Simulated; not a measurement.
Results of PBE (plane waves, PAW) for brucite Mg(OH)2 (model structure).

Rigid layers of the crystal as relaxed at this level are moved apart or together:

```csv
run,k mesh,layer repeat (Å),energy against free layers (meV/Å²),gap on the mesh (eV)
1,12×12×8,4.47,-4.67,4.591
2,12×12×8,4.62,-8.41,4.410
3,12×12×8,4.77,-9.74,4.225
4,12×12×8,4.97,-9.48,3.986
5,12×12×6,5.27,-7.40,3.665
6,12×12×6,5.77,-3.88,3.274
7,12×12×6,6.77,-0.73,2.919
8,12×12×4,8.77,0.15,2.922
```

The lowest energy of these points lies at a layer repeat of 4.77 Å.

A model structure was made by putting elements into a prototype or built by hand; it is no filed structure, need not be a known phase, and can be a saddle point held by its symmetry.
